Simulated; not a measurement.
Candidate structures of InAs, relaxed level by level: InAs (Fm-3m, No. 225, 2 atoms in the cell; start mp-21391; a measured phase of this formula has another space group); InAs (P6₃mc, No. 186, 4 atoms in the cell; start mp-1007652; a measured phase of this formula has another space group); InAs (Pa-3, No. 205, 16 atoms in the cell; start mp-20412; a measured phase of this formula has another space group); InAs (model structure, F-43m, No. 216, 2 atoms in the cell); InAs (model structure, started from the BN type, Pm-3n, No. 223, 12 atoms in the cell); InAs (model structure, started from the BeO type, P4₂/mnm, No. 136, 8 atoms in the cell); InAs (model structure, started from the CsCl type, Pm-3m, No. 221, 2 atoms in the cell). Levels: PBEsol (plane waves, PAW), r²SCAN (plane waves, PAW), r²SCAN+rVV10 (plane waves, PAW).

**Question.** Rank the structures in energy at 0 K, level by level.

**Answer.** Lowest: PBEsol, InAs (model structure, F-43m, No. 216, 2 atoms in the cell) (within 10 meV/atom of InAs (P6₃mc, No. 186, 4 atoms in the cell; start mp-1007652; a measured phase of this formula has another space group), too close to call); r²SCAN, InAs (model structure, F-43m, No. 216, 2 atoms in the cell) (within 10 meV/atom of InAs (P6₃mc, No. 186, 4 atoms in the cell; start mp-1007652; a measured phase of this formula has another space group), too close to call); r²SCAN+rVV10, InAs (model structure, F-43m, No. 216, 2 atoms in the cell) (within 10 meV/atom of InAs (P6₃mc, No. 186, 4 atoms in the cell; start mp-1007652; a measured phase of this formula has another space group), too close to call). Energies above the lowest of these candidates, meV/atom:

```
structure                                                                                                               PBEsol  r²SCAN  r²SCAN+rVV10
----------------------------------------------------------------------------------------------------------------------  ------  ------  ------------
InAs (model structure, F-43m, No. 216, 2 atoms in the cell)                                                                  0       0             0
InAs (P6₃mc, No. 186, 4 atoms in the cell; start mp-1007652; a measured phase of this formula has another space group)       8       7             7
InAs (model structure, started from the BeO type, P4₂/mnm, No. 136, 8 atoms in the cell)                                    66      70            78
InAs (Pa-3, No. 205, 16 atoms in the cell; start mp-20412; a measured phase of this formula has another space group)        88     120           101
InAs (Fm-3m, No. 225, 2 atoms in the cell; start mp-21391; a measured phase of this formula has another space group)       140     242           198
InAs (model structure, started from the BN type, Pm-3n, No. 223, 12 atoms in the cell)                                     147     164           199
InAs (model structure, started from the CsCl type, Pm-3m, No. 221, 2 atoms in the cell)                                    361     604           550
```

Static-lattice energies; unlike cells have unlike k meshes, which leaves some meV/atom of uncertainty, and other structures than these can lie lower.

Note: the relaxation could not lower the start's symmetry, so the cell can be a saddle point above a distorted one.

A model structure was made by putting elements into a prototype or built by hand; the F-43m one here is zinc blende, the known phase of InAs at ambient conditions. The other model structures need not be known phases, and can be saddle points held by their symmetry.

A start named mp-… is a Materials Project structure, which need not be a measured phase.
